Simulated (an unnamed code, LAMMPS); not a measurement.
Random Si-Ge alloy, 4x4x4 cubic cells, lattice parameter by Vegard's rule

Cell 22.31 × 22.31 × 22.31 Å, Si324Ge188, 512 atoms. Prepared with Tersoff's 1989 multicomponent potential (SiCGe.tersoff) (LAMMPS): minimisation of the atoms' positions in this cell, which was held fixed throughout and is stretched for the classical potential (pressure -2.9 GPa). 

That structure was relaxed on with PBE, support functions at accuracy medium on the grid of 370 eV run with the unnamed code. Basis: localised support functions (accuracy medium) on a full density matrix. k-points: zone centre alone; occupations: Fermi-Dirac, 0.020 eV; spin polarisation not allowed. No spin-orbit coupling.

What does DFT change in the classical structure?

The energy falls by 0.5 meV an atom over 3 steps; atoms move by 0.015 Å root mean square, 0.03 Å at most.
| quantity | classical minimum | after DFT steps |
|---|---|---|
| 4-fold atoms (%) | 100.0 | 100.0 |
| spread of bond angles (°) | 1.0 | 1.2 |
